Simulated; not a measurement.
Take SiC in the zinc blende structure (space group F-43m, No. 216; a = 4.3798 Å) as the base. Axes: x, y, z lie along the cube axes.

(Cell as relaxed with PBE.)

Levels (PAW): PBE (420 eV, no SOC); r2SCAN (500 eV, scalar-relativistic without spin-orbit coupling).

Each level relaxes its own structure.

```
base                      PBE    r2SCAN
-------------------  --------  --------
volume per atom      10.50 Å³  10.33 Å³
lattice parameter a   4.380 Å   4.356 Å
band gap              1.37 eV   1.71 eV
```

It is then changed as follows: a free-standing slab of 5 layers (10 atoms, 2 a layer) is cut normal to [110], with 15 Å of vacuum and the in-plane cell held at bulk.

```json
[
 {"quantity": "band gap", "PBE": "zero", "r2SCAN": "…"},
 {"quantity": "excess energy per area of both faces (slab less bulk energy over the cell's area: twice a surface energy) (uncertain by up to 0.1 J/m²)", "PBE": "5.9 J/m²", "r2SCAN": "…"},
 {"quantity": "shortest interatomic distance", "PBE": "1.783 Å", "r2SCAN": "…"}
]
```

### Question
What does r2SCAN give?

### Answer

- band gap, r2SCAN: 0.26 eV
- excess energy per area of both faces (slab less bulk energy over the cell's area: twice a surface energy) (uncertain by up to 0.1 J/m²), r2SCAN: 6.4 J/m²
- shortest interatomic distance, r2SCAN: 1.772 Å

They disagree on the band gap; PBE's excess energy per area of both faces lies 0.57 J/m² below r2SCAN's; PBE's shortest interatomic distance lies 0.0118 Å above r2SCAN's (0.7 %). Neither level is exact; r2SCAN is the comparison here, not a measurement.

Slab and bulk use different k-meshes, which limits the precision of the excess energy. No phonon test of stability was made. All final runs are without spin polarisation. Gaps under 0.05 eV, about the width of the smearing, are given as zero. The zero or small gap of SiC can change with the level of theory.
